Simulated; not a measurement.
A calculation on MgSe (P6₃mc, No. 186, 4 atoms in the cell; start mp-1018040; another space group than a measured phase of this formula) returned lattice constant a 4.222 Å, lattice parameter c 6.815 Å, cohesive energy 3.59 eV/atom.

**Question.** Which level of theory produced these numbers?
A) PBE
B) LDA
C) r²SCAN
D) PBE-D3(BJ)

**Answer.** C, r²SCAN

The others give: PBE 4.257 Å, 6.865 Å, 3.32 eV/atom; PBE-D3(BJ) 4.200 Å, 6.770 Å, 3.60 eV/atom; LDA 4.171 Å, 6.718 Å, 3.89 eV/atom.

Unless a cell is named, each level is at its own relaxed cell (LDA 25.30, PBE 26.93, PBE-D3(BJ) 25.85, r²SCAN 26.30 Å³/atom).

Caveats: the relaxation could not lower the start's symmetry, so the cell can be a saddle point above a distorted one (PBE, PBE-D3(BJ), LDA, r²SCAN). The program's density-functional and Hartree–Fock values are scalar-relativistic unless marked +SOC, with PAW data made under PBE.

A start named mp-… is a Materials Project structure, which need not be a measured phase.
